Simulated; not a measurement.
# CsCl-type SrO (model structure): properties by level of theory

```tsv
level (code)	lattice constant a (Å)	enthalpy of formation (eV/atom)
LDA	(withheld)	(withheld)
PBE	3.134	-2.305
PBE-D3(BJ)	(withheld)	-2.481
PBE-D4	(withheld)	(withheld)
rVV10	3.134	-2.583
```

Problem. What belongs in the gaps?

Solution. 
- LDA, lattice constant a (Å): 3.040
- LDA, enthalpy of formation (eV/atom): -2.732
- PBE-D3(BJ), lattice constant a (Å): 3.100
- PBE-D4, lattice constant a (Å): 3.111
- PBE-D4, enthalpy of formation (eV/atom): -2.418

Caveats: a distance lies near a switch of the dispersion term, which can move the cell (PBE-D4). The program's density-functional and Hartree–Fock values are scalar-relativistic unless marked +SOC, with PAW data made under PBE.

A model structure was made by putting elements into a prototype or built by hand; it is no filed structure, need not be a known phase, and can be a saddle point held by its symmetry.
